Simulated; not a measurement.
The reference is V in the diamond structure (space group Fd-3m, No. 227; ferromagnetic; a hypothetical phase, not in the database extracts checked).

```yaml
crystal:
  lattice:
    - [0.00000, 2.68120, 2.68120]
    - [2.68120, 0.00000, 2.68120]
    - [2.68120, 2.68120, 0.00000]
  atoms:
    - { symbol: V, position: [0.75000, 0.75000, 0.75000] }
    - { symbol: V, position: [0.50000, 0.50000, 0.50000] }
```

Calculations: PBEsol (plane waves to 420 eV, PAW, scalar-relativistic without spin-orbit coupling).

For the base:

```
Property                   Value
---------------  ---------------
Magnetic state     ferromagnetic
Volume per atom         19.27 Å³
Space group      Fd-3m (No. 227)
```

Now apply this change: the moments start antiparallel in the pattern ↑↓↑↓ in a 4-atom cell (cell doubled with q = (0, 1/2, 1/2) in the reciprocal basis of the base), and the cell is relaxed again.

Starting cell:

```
V
1.0
    0.00000    -2.68120    -2.68120
    0.00000    -2.68120     2.68120
   -5.36240     0.00000     0.00000
V
4
Direct
  0.50000   0.00000   0.25000
  0.00000   0.50000   0.75000
  0.00000   0.00000   0.50000
  0.50000   0.50000   0.00000
```

Signs of the starting moments, in the order of the atoms: + − + −.

What happens to the magnetic state, volume per atom and space group?

The magnetic state goes from ferromagnetic to non-magnetic; the volume per atom decreases by 5.66 Å³ to 13.61 Å³; the space group (of the atoms, moments ignored) becomes P6/mmm (No. 191) (base: Fd-3m (No. 227)).

The magnetic state is the one reached from the starting moments; the real material's order can differ, and small cells can't hold many antiferromagnetic ones. The drop in volume is mainly a change of structure, not an effect of magnetic order alone: symmetry held the base in the diamond structure, while the antiparallel start lowered the symmetry and let the atoms move, and the lattice collapsed to a denser simple hexagonal one of lower energy. Whether that one is dynamically stable was not tested. Starting moments died away, wholly or in part, for ↑↓↑↓ start, q = (0, 1/2, 1/2), 4 atoms; another magnetic solution may exist. Spin-polarised in the final run: base; the other runs are not.

The program is a code for electronic structure.
